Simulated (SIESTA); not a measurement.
Worked example: self-consistent single point of Ni3Al (P1, 4 atoms in the cell) in SIESTA

Computed with GGA PBEsol, numerical atomic orbitals DZP, PseudoDojo PBEsol standard norm-conserving potentials (rewritten from UPF to PSML) in SIESTA 5.4.2.

Input:

```
# files in the folder: Al.psml Ni.psml (PseudoDojo PBEsol standard)
SystemName  Ni3Al
SystemLabel ni3al

NumberOfAtoms                4
NumberOfSpecies              2
%block ChemicalSpeciesLabel
  1 13 Al
  2 28 Ni
%endblock ChemicalSpeciesLabel
LatticeConstant              3.570000 Ang
%block LatticeVectors
     1.000000000    0.000000000    0.000000000
     0.000000000    1.000000000    0.000000000
     0.000000000    0.000000000    1.000000000
%endblock LatticeVectors
AtomicCoordinatesFormat      Bohr
%block AtomicCoordinatesAndAtomicSpecies
    -0.027855565   -0.004074779    0.032503781  1
     0.063455907    3.316640445    3.380406683  2
     3.375387419    0.025474113    3.400159914  2
     3.335334504    3.408282486   -0.066748112  2
%endblock AtomicCoordinatesAndAtomicSpecies

XC.functional                GGA
XC.authors                   PBEsol
PAO.BasisSize                DZP
PAO.EnergyShift              0.01 Ry
MeshCutoff                   350 Ry
%block kgrid.MonkhorstPack
    6   0   0  0.0
    0   6   0  0.0
    0   0   6  0.0
%endblock kgrid.MonkhorstPack
OccupationFunction           FD
ElectronicTemperature        0.1 eV
Spin                         polarized
%block DM.InitSpin
  1 +0.00
  2 +0.50
  3 +0.50
  4 +0.50
%endblock DM.InitSpin

MaxSCFIterations             150
SCF.Mixer.Method             Pulay
SCF.Mixer.Weight             0.1
SCF.Mixer.History            6
SCF.DM.Tolerance             1.0E-05
Diag.ParallelOverK           true
WriteForces                  true
Charge.Mulliken              end
```

The program printed (abridged):

```
reinit: Reading from file input.fdf

reinit: System Name: Ni3Al
reinit: System Label: ni3al

NOTE on units for spin output:
{S} is the spin magnetic moment, in units of the Bohr magneton,
assuming a g-factor for the electron spin of exactly 2.
The spin magnetic moment is then numerically equal to the charge inbalance,
in units of electrons, between the spin-up and -down channels.

coor:   Atomic-coordinates input format  =     Cartesian coordinates
coor:                                            (in Bohr units)

siesta: Atomic coordinates (Bohr) and species
siesta:     -0.02786  -0.00407   0.03250  1        1
siesta:      0.06346   3.31664   3.38041  2        2
siesta:      3.37539   0.02547   3.40016  2        3
siesta:      3.33533   3.40828  -0.06675  2        4

siesta: System type = bulk

initatomlists: Number of atoms, orbitals, and projectors:      4    70    72

siesta: ******************** Simulation parameters ****************************
redata: Spin configuration                          = collinear
redata: Time-Reversal Symmetry                      = T
redata: Number of Atomic Species                    =        2
redata: Mesh Cutoff                                 =   350.0000 Ry
redata: Net charge of the system                    =     0.0000 |e|
redata: Min. number of SCF Iter                     =        0
redata: Max. number of SCF Iter                     =      150
redata: SCF convergence failure will abort job
redata: SCF mix quantity                            = Hamiltonian
redata: Mix DM or H after convergence               =   F
redata: Recompute H after scf cycle                 =   F
redata: Mix DM in first SCF step                    =   T
redata: No kicks to SCF
redata: DM Mixing Weight for Kicks                  =     0.5000
redata: Require Harris convergence for SCF          =   F
redata: Harris energy tolerance for SCF             =     0.000100 eV
   [... lines left out ...]
diag: Used triangular part                          = Lower
diag: Absolute tolerance                            =  0.100E-15
diag: Orthogonalization factor                      =  0.100E-05
diag: Memory factor                                 =  1.0000

superc: Internal auxiliary supercell:     5 x     5 x     5  =     125
superc: Number of atoms, orbitals, and projectors:    500   8750   9000

                        Single-point calculation

superc: Internal auxiliary supercell:     5 x     5 x     5  =     125
superc: Number of atoms, orbitals, and projectors:    500   8750   9000

outcell: Unit cell vectors (Ang):
        3.570000    0.000000    0.000000
        0.000000    3.570000    0.000000
        0.000000    0.000000    3.570000

outcell: Cell vector modules (Ang)   :    3.570000    3.570000    3.570000
outcell: Cell angles (23,13,12) (deg):     90.0000     90.0000     90.0000
outcell: Cell volume (Ang**3)        :     45.4993
new_DM -- step:     1
Initializing Density Matrix...

Attempting to read DM from file... Failed...
DM filled with atomic data (user-defined):

InitMesh: MESH = 48 x 48 x 48 = 110592
InitMesh: Mesh cutoff (required, used) =   350.000   499.629 Ry

stepf: Fermi-Dirac step function
        iscf     Eharris(eV)        E_KS(eV)     FreeEng(eV)     dDmax    Ef(eV) dHmax(eV)
   scf:    1   -13654.908264   -13719.177843   -13719.282601  1.035911 -1.728146 21.048587
     spin moment: {S} , |S| = {        0.0        0.0    0.82592 }     0.82592
   scf:    2   -13754.400172   -13739.251814   -13739.364292  0.201698 -3.188092 11.414283
     spin moment: {S} , |S| = {        0.0        0.0    0.87433 }     0.87433
   scf:    3   -13747.696043   -13747.127851   -13747.243700  0.194724 -4.731173  0.831492
     spin moment: {S} , |S| = {        0.0        0.0    0.75099 }     0.75099
   scf:    4   -13746.744682   -13747.074126   -13747.194505  0.017393 -4.455901  1.857131
     spin moment: {S} , |S| = {        0.0        0.0    0.76745 }     0.76745
   scf:    5   -13747.315806   -13747.226307   -13747.348657  0.038978 -4.610389  0.611161
     spin moment: {S} , |S| = {        0.0        0.0    0.70189 }     0.70189
   scf:    6   -13747.214638   -13747.233590   -13747.357017  0.016268 -4.709677  0.297847
   [... lines left out ...]
   scf:   41   -13747.218186   -13747.218135   -13747.368524  0.000117 -4.715071  0.000057
     spin moment: {S} , |S| = {        0.0        0.0    0.17058 }     0.17058
   scf:   42   -13747.218182   -13747.218158   -13747.368524  0.000054 -4.715047  0.000023
     spin moment: {S} , |S| = {        0.0        0.0    0.17161 }     0.17161
   scf:   43   -13747.218194   -13747.218176   -13747.368524  0.000040 -4.715031  0.000020
     spin moment: {S} , |S| = {        0.0        0.0    0.17238 }     0.17238
   scf:   44   -13747.218220   -13747.218198   -13747.368524  0.000049 -4.715011  0.000015
     spin moment: {S} , |S| = {        0.0        0.0    0.17332 }     0.17332
   scf:   45   -13747.218236   -13747.218217   -13747.368524  0.000042 -4.714993  0.000009
     spin moment: {S} , |S| = {        0.0        0.0    0.17412 }     0.17412
   scf:   46   -13747.218224   -13747.218220   -13747.368524  0.000008 -4.714989  0.000006
     spin moment: {S} , |S| = {        0.0        0.0    0.17426 }     0.17426
SCF Convergence by DM+H criterion
max |DM_out - DM_in|         :     0.0000077572
max |H_out - H_in|      (eV) :     0.0000062010
SCF cycle converged after 46 iterations

Using DM_out to compute the final energy and forces

siesta: E_KS(eV) =           -13747.2182

siesta: E_KS - E_eggbox =    -13747.2182

siesta: Atomic forces (eV/Ang):
     1    0.032017   -0.036563   -0.057152
     2   -0.307249    0.288965   -0.085446
     3    0.050350   -0.132156   -0.167545
     4    0.217709   -0.113760    0.312922
   Tot   -0.007172    0.006485    0.002779
   Max    0.312922
   Res    0.181925    sqrt( Sum f_i^2 / 3N )
   Max    0.312922    constrained

Stress tensor Voigt[x,y,z,yz,xz,xy] (kbar):       69.94       73.26       72.89        0.51       -1.21       -0.05
(Free)E + p*V (eV/cell)   -13749.4141
Target enthalpy (eV/cell)   -13747.3685

siesta: Program's energy decomposition (eV):
siesta: Ebs     =     -2097.156291
siesta: Eions   =     17562.338316
siesta: Ena     =      1174.886820
siesta: Ekin    =      6482.207765
siesta: Enl     =     -2166.841640
siesta: Eso     =         0.000000
siesta: Edftu   =         0.000000
siesta: DEna    =        87.647825
siesta: DUscf   =         2.161451
siesta: DUext   =         0.000000
siesta: Ex      =     -1662.335238
siesta: Ec      =      -102.606888
siesta: Exc     =     -1764.942125
siesta: Eharris =    -13747.218224
siesta: Etot    =    -13747.218220
siesta: FreeEng =    -13747.368524

siesta: Atomic forces (eV/Ang):
siesta:      1    0.032017   -0.036563   -0.057152
siesta:      2   -0.307249    0.288965   -0.085446
siesta:      3    0.050350   -0.132156   -0.167545
siesta:      4    0.217709   -0.113760    0.312922
siesta: ----------------------------------------
siesta:    Tot   -0.007172    0.006485    0.002779

siesta: Stress tensor (static) (eV/Ang**3):
siesta:     0.043652   -0.000033   -0.000753
siesta:    -0.000033    0.045725    0.000316
siesta:    -0.000753    0.000316    0.045495

siesta: Cell volume =         45.499293 Ang**3

siesta: Pressure (static):
siesta:                Solid            Molecule  Units
   [... lines left out ...]
siesta:         -72.02993181        -75.49801651  kBar
   [... lines left out ...]

Species: Al
Atom  Qatom  Qorb
               3s      3s      3py     3pz     3px     3py     3pz     3px
               3Pdxy   3Pdyz   3Pdz2   3Pdxz   3Pdx2-y2
   1  2.075  -0.030   0.273   0.445   0.446   0.446   0.005   0.004   0.004
              0.102   0.102   0.089   0.102   0.089

Species: Ni
Atom  Qatom  Qorb
               3s      4s      4s      3py     3pz     3px     4py     4pz
               4px     3dxy    3dyz    3dz2    3dxz    3dx2-y2 3dxy    3dyz
               3dz2    3dxz    3dx2-y2
   2  8.779   0.957   0.165  -0.043   1.008   1.008   1.005   0.170   0.170
              0.157   0.853   0.899   0.916   0.853   0.930  -0.059  -0.037

             -0.062  -0.059  -0.050
   3  8.779   0.957   0.164  -0.043   1.005   1.008   1.008   0.156   0.170
              0.170   0.853   0.853   0.917   0.899   0.929  -0.059  -0.059

             -0.062  -0.037  -0.050
   4  8.780   0.957   0.165  -0.044   1.008   1.005   1.008   0.170   0.157
              0.170   0.899   0.853   0.936   0.853   0.910  -0.037  -0.059

             -0.044  -0.059  -0.068

mulliken: Qtot =       28.413

Mulliken Atomic Populations:
Atom #   charge [q] valence [e]      Sz [e]  Species
     1    -1.134595    4.134595   -0.016342  Al
     2     0.378346   17.621654    0.063630  Ni
     3     0.378901   17.621099    0.063357  Ni
     4     0.377348   17.622652    0.063615  Ni
 Total    -0.000000                0.174260
```

The run converged in 46 iterations.

The starting cell has typed, rounded lattice constants, without a prior relaxation at this level. Its atoms were displaced at random from the sites of space group no. 221. The moments shrank to a small part of their start, a low-spin state that need not be the lowest. Values carry the incompleteness of an atom-centred basis. With a pressure of about -7 GPa the cell is away from its equilibrium volume at this level.

Cost on one core of a shared machine: roughly 6 min.
